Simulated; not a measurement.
The parent structure is Ir in the fcc (Cu type) structure (space group Fm-3m, No. 225; a = 3.871 Å; relaxed with 0.1 eV smearing). Axes: x, y, z lie along the cube axes.

Computed with PBE (plane waves to 420 eV, PAW, no spin-orbit coupling), earlier PAW set.

Strains are applied to the cell and any free atomic positions relax; under biaxial strain the out-of-plane vector relaxes too; under stress the whole cell relaxes.

One change was made to it. Results:

```tsv
quantity	base	after
volume per atom	14.50 Å³	14.55 Å³
energy relative to the base (free energy F)	0 meV/atom	+0.9 meV/atom
```

Task: Which change produced these results?
A) biaxial strain −0.74 %, plane normal [001], relaxed out of plane
B) biaxial strain −3.74 %, plane normal [001], relaxed out of plane
C) uniaxial stress, 8 GPa tension along x
D) uniaxial stress, 3 GPa tension along x
E) uniaxial strain ε_zz = +3.58 %

Result: D, uniaxial stress, 3 GPa tension along x. For comparison, the energy relative to the base in the other runs: uniaxial stress, 8 GPa tension along x gives +6.6 meV/atom; biaxial strain −3.74 %, plane normal [001], relaxed out of plane gives +90 meV/atom; uniaxial strain ε_zz = +3.58 % gives +31 meV/atom; biaxial strain −0.74 %, plane normal [001], relaxed out of plane gives +3.2 meV/atom.

Stability under load was not tested beyond the relaxation. The final runs are not spin-polarised.

The program is a first-principles code.
